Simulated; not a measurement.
Starting geometry of a relaxation of a model of amorphous zirconia (Zr₄₀O₈₀), as a machine-learned potential (CHGNet) left it. It is a model cell: composition and starting density were chosen by hand, and all elements were melted together.

```yaml
crystal:
  lattice:
    - [11.39338, 0.00000, 0.00000]
    - [0.00000, 11.39338, 0.00000]
    - [0.00000, 0.00000, 11.39338]
  atoms:
    - { symbol: Zr, position: [0.96671, 0.84559, 0.74628] }
    - { symbol: Zr, position: [0.82238, 0.54432, 0.51320] }
    - { symbol: Zr, position: [0.42455, 0.98993, 0.02479] }
    - { symbol: Zr, position: [0.36188, 0.82498, 0.28561] }
    - { symbol: Zr, position: [0.46875, 0.40591, 0.96025] }
    - { symbol: Zr, position: [0.10980, 0.88797, 0.11188] }
    - { symbol: Zr, position: [0.98521, 0.23924, 0.54223] }
    - { symbol: Zr, position: [0.61368, 0.99514, 0.26228] }
    - { symbol: Zr, position: [0.59186, 0.35825, 0.63136] }
    - { symbol: Zr, position: [0.89410, 0.92839, 0.44643] }
    - { symbol: Zr, position: [0.16971, 0.12310, 0.35572] }
    - { symbol: Zr, position: [0.74923, 0.45135, 0.11911] }
    - { symbol: Zr, position: [0.51322, 0.68751, 0.06811] }
    - { symbol: Zr, position: [0.98248, 0.62723, 0.95005] }
    - { symbol: Zr, position: [0.64710, 0.17001, 0.96002] }
    - { symbol: Zr, position: [0.27499, 0.68736, 0.87052] }
    - { symbol: Zr, position: [0.38546, 0.65632, 0.58055] }
    - { symbol: Zr, position: [0.20993, 0.90719, 0.55859] }
    - { symbol: Zr, position: [0.73063, 0.07843, 0.64709] }
    - { symbol: Zr, position: [0.11065, 0.69824, 0.39039] }
    - { symbol: Zr, position: [0.17725, 0.36014, 0.81264] }
    - { symbol: Zr, position: [0.48216, 0.86807, 0.76482] }
    - { symbol: Zr, position: [0.25946, 0.33965, 0.53157] }
    - { symbol: Zr, position: [0.09294, 0.57113, 0.64788] }
    - { symbol: Zr, position: [0.43899, 0.16664, 0.75481] }
    - { symbol: Zr, position: [0.74241, 0.88299, 0.93579] }
    - { symbol: Zr, position: [0.60974, 0.61275, 0.75896] }
    - { symbol: Zr, position: [0.18928, 0.00656, 0.85571] }
    - { symbol: Zr, position: [0.92996, 0.13000, 0.88479] }
    - { symbol: Zr, position: [0.91879, 0.10260, 0.18535] }
    - { symbol: Zr, position: [0.25178, 0.51578, 0.12666] }
    - { symbol: Zr, position: [0.43941, 0.06777, 0.49008] }
    - { symbol: Zr, position: [0.43104, 0.28510, 0.28090] }
    - { symbol: Zr, position: [0.73800, 0.27127, 0.36455] }
    - { symbol: Zr, position: [0.56989, 0.52786, 0.34892] }
    - { symbol: Zr, position: [0.01147, 0.43326, 0.29644] }
    - { symbol: Zr, position: [0.84441, 0.74347, 0.21345] }
    - { symbol: Zr, position: [0.86145, 0.39830, 0.81242] }
    - { symbol: Zr, position: [0.64323, 0.78274, 0.47660] }
    - { symbol: Zr, position: [0.16923, 0.22334, 0.07079] }
    - { symbol: O, position: [0.51093, 0.91808, 0.39313] }
    - { symbol: O, position: [0.55477, 0.08754, 0.11546] }
    - { symbol: O, position: [0.87173, 0.76319, 0.87770] }
    - { symbol: O, position: [0.42265, 0.42038, 0.39445] }
    - { symbol: O, position: [0.26626, 0.35723, 0.96930] }
    - { symbol: O, position: [0.71688, 0.77969, 0.07675] }
    - { symbol: O, position: [0.58748, 0.56459, 0.93694] }
    - { symbol: O, position: [0.71433, 0.94468, 0.52948] }
    - { symbol: O, position: [0.54546, 0.14855, 0.35272] }
    - { symbol: O, position: [0.37548, 0.00377, 0.83597] }
    - { symbol: O, position: [0.17250, 0.79899, 0.25297] }
    - { symbol: O, position: [0.54158, 0.02513, 0.65819] }
    - { symbol: O, position: [0.29005, 0.27101, 0.70546] }
    - { symbol: O, position: [0.11252, 0.18475, 0.85979] }
    - { symbol: O, position: [0.43312, 0.80775, 0.94737] }
    - { symbol: O, position: [0.51203, 0.52602, 0.61306] }
    - { symbol: O, position: [0.74080, 0.86776, 0.32255] }
    - { symbol: O, position: [0.11477, 0.38581, 0.14910] }
    - { symbol: O, position: [0.10091, 0.37685, 0.63285] }
    - { symbol: O, position: [0.25163, 0.53018, 0.53979] }
    - { symbol: O, position: [0.61735, 0.35750, 0.26544] }
    - { symbol: O, position: [0.02559, 0.44940, 0.86586] }
    - { symbol: O, position: [0.14411, 0.16754, 0.53476] }
    - { symbol: O, position: [0.99801, 0.55761, 0.45036] }
    - { symbol: O, position: [0.37743, 0.66516, 0.19137] }
    - { symbol: O, position: [0.10133, 0.95811, 0.70285] }
    - { symbol: O, position: [0.94886, 0.76967, 0.35958] }
    - { symbol: O, position: [0.61756, 0.57137, 0.17664] }
    - { symbol: O, position: [0.49292, 0.67547, 0.41418] }
    - { symbol: O, position: [0.79438, 0.05377, 0.01360] }
    - { symbol: O, position: [0.32265, 0.03433, 0.62252] }
    - { symbol: O, position: [0.02268, 0.97393, 0.93106] }
    - { symbol: O, position: [0.63451, 0.19499, 0.76905] }
    - { symbol: O, position: [0.28511, 0.76366, 0.45184] }
    - { symbol: O, position: [0.91452, 0.52688, 0.66982] }
    - { symbol: O, position: [0.33033, 0.20876, 0.42119] }
    - { symbol: O, position: [0.37553, 0.57498, 0.98639] }
    - { symbol: O, position: [0.87685, 0.55995, 0.21068] }
    - { symbol: O, position: [0.98318, 0.15953, 0.34788] }
    - { symbol: O, position: [0.76068, 0.10774, 0.28451] }
    - { symbol: O, position: [0.15802, 0.60761, 0.00204] }
    - { symbol: O, position: [0.30552, 0.92410, 0.14565] }
    - { symbol: O, position: [0.46602, 0.19923, 0.93458] }
    - { symbol: O, position: [0.12736, 0.33517, 0.39743] }
    - { symbol: O, position: [0.72965, 0.64285, 0.38030] }
    - { symbol: O, position: [0.70748, 0.22692, 0.54453] }
    - { symbol: O, position: [0.88499, 0.36422, 0.44361] }
    - { symbol: O, position: [0.43765, 0.66376, 0.76914] }
    - { symbol: O, position: [0.83779, 0.50842, 0.97163] }
    - { symbol: O, position: [0.40100, 0.40529, 0.14533] }
    - { symbol: O, position: [0.91126, 0.24238, 0.72109] }
    - { symbol: O, position: [0.84915, 0.33030, 0.21641] }
    - { symbol: O, position: [0.26738, 0.08814, 0.00120] }
    - { symbol: O, position: [0.48248, 0.36938, 0.78766] }
    - { symbol: O, position: [0.83299, 0.99271, 0.78492] }
    - { symbol: O, position: [0.70676, 0.45301, 0.73931] }
    - { symbol: O, position: [0.67301, 0.43635, 0.47365] }
    - { symbol: O, position: [0.51649, 0.85815, 0.16925] }
    - { symbol: O, position: [0.93004, 0.92558, 0.18616] }
    - { symbol: O, position: [0.14889, 0.56206, 0.27576] }
    - { symbol: O, position: [0.06928, 0.69386, 0.79718] }
    - { symbol: O, position: [0.89307, 0.08193, 0.55248] }
    - { symbol: O, position: [0.23060, 0.53422, 0.77070] }
    - { symbol: O, position: [0.98826, 0.19634, 0.04842] }
    - { symbol: O, position: [0.27701, 0.20633, 0.21525] }
    - { symbol: O, position: [0.59024, 0.98419, 0.90898] }
    - { symbol: O, position: [0.19973, 0.84453, 0.94538] }
    - { symbol: O, position: [0.07623, 0.95333, 0.44149] }
    - { symbol: O, position: [0.51352, 0.79377, 0.60238] }
    - { symbol: O, position: [0.10660, 0.06088, 0.18291] }
    - { symbol: O, position: [0.29574, 0.98731, 0.39627] }
    - { symbol: O, position: [0.47044, 0.23693, 0.58273] }
    - { symbol: O, position: [0.98666, 0.73821, 0.09097] }
    - { symbol: O, position: [0.64236, 0.78680, 0.81060] }
    - { symbol: O, position: [0.62468, 0.34159, 0.02883] }
    - { symbol: O, position: [0.89651, 0.82930, 0.59221] }
    - { symbol: O, position: [0.10467, 0.73499, 0.57364] }
    - { symbol: O, position: [0.29939, 0.79967, 0.70091] }
    - { symbol: O, position: [0.71428, 0.66226, 0.60465] }
    - { symbol: O, position: [0.80630, 0.26295, 0.91939] }
```

Calculation: PBE, scalar-relativistic without spin-orbit coupling (plane waves to 420 eV, PAW). Sampling: the zone centre alone; Fermi-Dirac width 0.02 eV; no spin polarisation. The cell may change its shape at fixed volume.

Cut-offs for bonds: Zr-Zr 3.41 Å, Zr-O 2.88 Å, O-O 1.58 Å. Two cations that share two anions don't count as bonded, nor two that share one unless they lie closer than Zr-Zr 3.32 Å.

Task: What does the relaxation do?

Result: The energy falls by 10 meV/atom in 23 steps, and the largest force component goes from 0.57 to 0.022 eV/Å. The run converged. Stress components of up to 3.9 GPa stay. Mean coordination at one set of cut-offs (metal atoms count anions alone where O, N, F or Cl are present): Zr 6.83 to 6.95, O 3.41 to 3.48.

Task: Which 6 atoms move most, and how (Å, apart from the cell's own change and a common shift)?

Result: 
| atom | dx | dy | dz |
|---|---|---|---|
| O82 | 1.12 | 0.58 | 0.55 |
| O98 | 0.28 | -0.54 | 0.43 |
| Zr1 | -0.05 | -0.21 | -0.47 |
| O92 | -0.27 | -0.38 | -0.15 |
| O116 | -0.25 | -0.07 | -0.41 |
| Zr6 | -0.47 | -0.01 | 0.08 |
